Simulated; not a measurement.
Subject: the energy of the free Ag(111) sheet (cell A) over Ag (fcc, Fm-3m). Reaction: 2 Ag (fcc) → cell A. Negative: the products are lower in energy. The value is per atom of the right-hand side.

Cell A: a sheet of composition Ag2 laid out as a (111) plane of Ag (fcc, Fm-3m), 2 atoms, hexagonal cell of 2.93 Å (7.5 Å²), symmetry P-3m1 within 0.02 Å, 2.4 Å thick under 16 Å of vacuum, in-plane vectors held at the crystal's; planes from bottom to top: Ag × 2; all atoms within 0.5 Å of the crystal's sites, in a cell too small to show a reconstruction; a model cell; spin state with PBE: run without spin, k-point mesh 18×18×1.
```
Ag
1.0
    2.93342     0.00000     0.00000
    1.46671     2.54042     0.00000
    0.00000     0.00000    18.39513
Ag
2
Direct
  0.66667   0.66667   0.43422
  0.00000   0.00000   0.56578
```

Reference: Ag (fcc, Fm-3m), 1 atom in the cell, the relaxed perfect crystal repeated, atoms not moved again, k-point mesh 18×18×19 on the run's own vectors.

Computed with an electronic-structure code (plane waves, PAW), its PAW set soft_1, cutoff 420 eV, 500 eV for r2SCAN. The structures are at rest with PBE, within the held lattices; other levels are single points on them. Neutral cells; Fermi-Dirac smearing of at most 0.10 eV in the solids, energies taken to zero width. The lattices are those relaxed with PBE or held as stated, so at other levels the solids can be strained, which adds to the spread. A dispersion term (D3(BJ), or D4 for r2SCAN) was computed beside these levels and is taken off wherever the name lacks it. No zero-point or thermal terms. Cell A has symmetry P-3m1 within 0.02 Å and got no random move, so less symmetric positions, which may lie lower, weren't tried.

What value does PBE give?

342 meV/atom, for 2 Ag (fcc) → cell A.

What do the other levels give, and how wide is the spread?


```csv
Functional,value (meV/atom),less PBE
r2SCAN,428,86
```

The levels shown span 86 meV/atom, from PBE (342) to r2SCAN (428).

The program is a quantum-chemistry and plane-wave code.
